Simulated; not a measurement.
Response to strain in VPbO3

The parent structure is VPbO$_{3}$ (space group P4mm, No. 99; a = 3.7982 Å, c = 5.0273 Å; ferromagnetic). Axes: x, y, z lie along a, b, c of the conventional cell.

Strains are applied to the cell and any free atomic positions relax.

Computed with Kohn–Sham DFT with the PBE functional, run with PAW and 420 eV plane waves, without spin-orbit coupling, earlier PAW set.

Notes on the quantities. energy relative to the base: free energy F.

| change | energy relative to the base | volume per atom | largest internal atomic displacement |
|---|---|---|---|
| base | 0 meV/atom | 14.51 Å³ | – |
| isotropic strain −5.70 % | +106 meV/atom | 12.16 Å³ | 0.221 Å |
| isotropic strain −1.25 % | +4.1 meV/atom | 13.97 Å³ | 0.049 Å |
| isotropic strain −1.13 % | +3.3 meV/atom | 14.02 Å³ | 0.044 Å |
| isotropic strain +0.19 % | +0.1 meV/atom | 14.59 Å³ | – |
| isotropic strain +3.80 % | +30 meV/atom | 16.22 Å³ | 0.152 Å |
| uniaxial strain ε_zz = −1.65 % | +0.5 meV/atom | 14.27 Å³ | 0.028 Å |

Other magnetic orders, which the real material may have, were not ruled out. No phonon test of stability was made. No Hubbard U is applied, and correlation can decide whether such a compound is a metal.
